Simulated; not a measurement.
Starting structure for Si on the 1x1 (0001) surface of corundum (cut with top plane Al), one in a 1x1 cell, started at the site 'bridge O-O (span 2.6 Å)'.

Host crystal: corundum, with a band gap (PBE, scalar-relativistic without spin-orbit coupling).

```xyz
21
Lattice="4.8088 0.0000 0.0000 -2.4044 4.1645 0.0000 0.0000 0.0000 27.5000" Properties=species:S:1:pos:R:3 pbc="T T T"
Al     2.4044     1.3882    10.3794
O      1.5165     2.8397    10.4714
O     -0.8131     4.0580    10.4714
O     -0.7034     1.4313    10.4714
Al     0.0000     0.0000    11.3378
Al     0.0000     2.7763    11.6260
O      0.7586     1.2920    12.6382
O     -1.6648     2.8615    12.6382
O      3.3105     0.0110    12.6382
Al     2.4044     1.3882    13.5459
Al     0.0000     0.0000    13.9541
O      3.9026     1.3772    14.8618
O      1.6648     2.6911    14.8618
O      1.6458     0.0962    14.8618
Al     0.0000     2.7763    15.8740
Al     2.4044     1.3882    16.1622
O      0.7034     4.1214    17.0286
O      0.8131     1.4946    17.0286
O     -1.5165     2.7130    17.0286
Al     0.0000     0.0000    17.1206
Si    -0.4066     3.4172    18.2807
```

Computed with PBE (plane waves to 420 eV, PAW).

Slab: 21 atoms, 6.7 Å thick at the start under the adsorbate (thin: gaps and levels are the slab's own); k 6x6x1, smearing 0.01 eV, dipole-corrected; 9 atoms held, the rest relaxed; no symmetry held; spin-polarised, no spin-orbit, no U, no dispersion correction. Held atoms (counted from 1): 1, 2, 3, 4, 5, 6, 7, 8, 9.

Problem. Which atoms move most when this structure relaxes, how far, and what energy is gained?

Solution. the energy falls by 4.17 eV; the adsorbate broke or entered a bond of the host. The run ends with a moment of 0.0 μB a cell. At the end it is bonded to 2 Al + 2 O. In PBE it is, or lies within 0.03 eV of, the lowest of the starts that converged. Moves over a fifth of the largest (Å, atoms counted from 1):

```json
[
 {"atom": "Al20", "Δx": "-0.21", "Δy": "1.07", "Δz": "1.20"},
 {"atom": "O17", "Δx": "-0.16", "Δy": "0.36", "Δz": "0.61"},
 {"atom": "Si21", "Δx": "-0.40", "Δy": "0.10", "Δz": "0.12"}
]
```

Path of the relaxation:

```
step  E − E_final (eV)  largest force component (eV/Å)
----  ----------------  ------------------------------
1                4.169                           7.162
3                0.962                           1.518
6                0.516                           0.412
8                0.459                           0.475
10               0.235                           0.790
12               0.030                           0.373
15               0.000                           0.084
17               0.000                           0.016
```
